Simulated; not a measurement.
# Point defects in ZrN

Start from an 8-atom supercell of ZrN in the rock salt structure (space group Fm-3m, No. 225) at its relaxed geometry.

```yaml
crystal:
  lattice:
    - [-4.58649, 0.00000, 0.00000]
    - [0.00000, 0.00000, 4.58649]
    - [0.00000, 4.58649, 0.00000]
  atoms:
    - { symbol: N, position: [0.00000, 0.00000, 0.00000] }
    - { symbol: N, position: [0.50000, 0.00000, 0.50000] }
    - { symbol: N, position: [0.50000, 0.50000, 0.00000] }
    - { symbol: N, position: [0.00000, 0.50000, 0.50000] }
    - { symbol: Zr, position: [0.50000, 0.50000, 0.50000] }
    - { symbol: Zr, position: [0.00000, 0.50000, 0.00000] }
    - { symbol: Zr, position: [0.00000, 0.00000, 0.50000] }
    - { symbol: Zr, position: [0.50000, 0.00000, 0.00000] }
```

One neutral defect a cell, atoms relaxed at fixed cell.

Calculations: r2SCAN (plane waves to 500 eV, PAW, no spin-orbit coupling), earlier PAW set.

```csv
case,largest displacement of a host atom from its site in the perfect cell,pressure
perfect supercell,–,0.0 GPa
"N interstitial (started 1.99 Å from the nearest host atom), symmetric start",0.26 Å,33.6 GPa
N vacancy,[?],0.0 GPa
H interstitial (started 1.99 Å from the nearest host atom),0.14 Å,[?]
Zr interstitial (started 1.79 Å from the nearest host atom),[?],82.2 GPa
Li interstitial (started 1.79 Å from the nearest host atom),0.20 Å,[?]
```

**Question.** Some entries are withheld; estimate them.

**Answer.** 
- N vacancy, largest displacement of a host atom from its site in the perfect cell: 0.00 Å
- H interstitial (started 1.99 Å from the nearest host atom), pressure: 7.3 GPa
- Zr interstitial (started 1.79 Å from the nearest host atom), largest displacement of a host atom from its site in the perfect cell: 0.34 Å
- Li interstitial (started 1.79 Å from the nearest host atom), pressure: 19.0 GPa

In so small a cell the defect repeats every few ångströms: this is an ordered compound, not a dilute defect. Each Zr atom next to the N vacancy lies midway between two vacancies, so symmetry holds it in place; around a dilute vacancy it would be free to move. Defects with a symmetric start kept the site's symmetry and may sit on a saddle; the others started slightly shaken. All final runs are without spin polarisation. An odd electron count without spin: Zr4N5, Zr4N3, Zr4HN4 and LiZr4N4.

The program is a code for electronic structure.
